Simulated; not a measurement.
Reference: TiPbO$_{3}$ (P4mm), PBEsol, rigid bands (plane waves, PAW, scalar-relativistic); axes and stresses refer to this cell.

```yaml
crystal:
  lattice:
    - [3.85876, 0.00000, 0.00000]
    - [0.00000, 3.85876, 0.00000]
    - [0.00000, 0.00000, 4.26835]
  atoms:
    - { symbol: Ti, position: [0.50000, 0.50000, 0.58314] }
    - { symbol: Pb, position: [0.00000, 0.00000, 0.12345] }
    - { symbol: O, position: [0.00000, 0.50000, 0.49398] }
    - { symbol: O, position: [0.50000, 0.00000, 0.49398] }
    - { symbol: O, position: [0.50000, 0.50000, 0.99565] }
```

The band gap is 1.70 eV, the Seebeck coefficient, p-type 1e19 cm⁻³ is 282 μV/K and the hole mass along z is 1.02 mₑ.

**Question.** Change: spin-orbit coupling switched on. What happens to band gap, Seebeck coefficient, p-type 1e19 cm⁻³, hole mass along z?

**Answer.** band gap moves little, to 1.68 eV; Seebeck coefficient, p-type 1e19 cm⁻³ moves little, to 285 μV/K; hole mass along z moves little, to 1.02 mₑ.

Masses are for dilute carriers at 300 K, harmonic means over directions unless an axis is named. Seebeck coefficients are for the stated density at 300 K, with one relaxation time for all states and whether or not that doping can be reached. Spin-orbit coupling is left out unless a row names it.
